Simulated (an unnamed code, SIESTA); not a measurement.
**Code comparison for MgSbF₆ (R-3, 8 atoms in the cell)**

Self-consistent single point. The cell holds an odd number of electrons; both runs ended without a magnetic moment, and no magnetic start was tried here.

```
CELL_PARAMETERS angstrom
      2.76972     1.59910     4.72408
     -2.76972     1.59910     4.72408
      0.00000    -3.19820     4.72408
ATOMIC_POSITIONS crystal
  Mg 0.50000 0.50000 0.50000
  Sb 0.00000 0.00000 0.00000
  F  0.74909 0.16126 0.34357
  F  0.25091 0.83874 0.65643
  F  0.34357 0.74909 0.16126
  F  0.65643 0.25091 0.83874
  F  0.16126 0.34357 0.74909
  F  0.83874 0.65643 0.25091
```

Shared settings, as the unnamed code writes them: kpoints.mp_grid.grid = 5 5 5; magnetization.spin_orbit = true; scf.occupations.method = gaussian; scf.occupations.width = 0.272 eV. Potentials and cutoffs stand in the table.

| code | model | pressure without Pulay correction (GPa) | largest force (eV/Å) | cutoff |
|---|---|---|---|---|
| SIESTA | GGA PBEsol with spin-orbit coupling, numerical atomic orbitals DZP, PseudoDojo PBEsol fully relativistic norm-conserving potentials (rewritten from UPF to PSML) | – | 0.205 | grid 300 Ry |
| unnamed code | PBEsol with spin-orbit coupling, PAW files made with PBE | -4.03 | 0.266 | 420 eV |

A dash marks a value that a program does not give, or that is left out as unsure.

The sizes of the largest force lie within 0.061 eV/Å, but this is no agreement of the forces themselves: those on the F atoms point in clearly different directions in the two programs, and their vectors differ by more than either size.

SIESTA uses small atom-centred bases, whose incompleteness enters pressures, forces and empty levels differently from a plane-wave cutoff.

The starting cell comes from a database of computed structures (which also holds hypothetical and non-ambient phases and stackings), without a prior relaxation at this level. Its lattice was rescaled by a random factor within 2.5 % of one.

Keys are those of the unnamed code.
